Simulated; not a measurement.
Band gap of SnC (model structure, from the zincblende type, F-43m, No. 216) at the PBEsol cell as the share of exact exchange is varied in the full-range PBE0 form (plane-wave PAW, no spin–orbit coupling; the standard share is 25 %).

| exact exchange (%) | gap (eV) |
|---|---|
| 10 | 1.35 |
| 20 | [?] |
| 35 | [?] |
| 50 | [?] |

**Question.** Fill in the missing entries.

**Answer.** 
- 20, gap (eV): 1.94
- 35, gap (eV): 2.88
- 50, gap (eV): 3.87

Where the gap is open it grows by about 0.63 eV for each 10 % of exact exchange.

A model structure was made by putting elements into a prototype or built by hand; it is no filed structure, need not be a known phase, and can be a saddle point held by its symmetry.
